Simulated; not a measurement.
Consider BAs in the zinc blende structure (space group F-43m, No. 216; a = 4.7679 Å).

One thing is altered: a fraction x = 0.5 of the B sites is given to Ga, ordered in a cell of 8 atoms (starting symmetry I-42d) and fully relaxed.

Levels (PAW): PBEsol (420 eV, without spin-orbit coupling); r2SCAN (500 eV, no spin-orbit coupling); HSE06 (420 eV, no SOC).

At the geometry relaxed with PBEsol, these levels gave the following band gaps, in shuffled order: (a) 1.45 eV, (b) 1.09 eV, (c) 0.77 eV.

Question: Match each gap to its level.

Answer: (a) HSE06; (b) r2SCAN; (c) PBEsol.

Single points use the geometry relaxed with PBEsol. HSE06 gaps are upper bounds (no full band path). Each cell is one ordered arrangement of few atoms, which overstates ordering effects compared with a random alloy. No phonon test of stability was made.
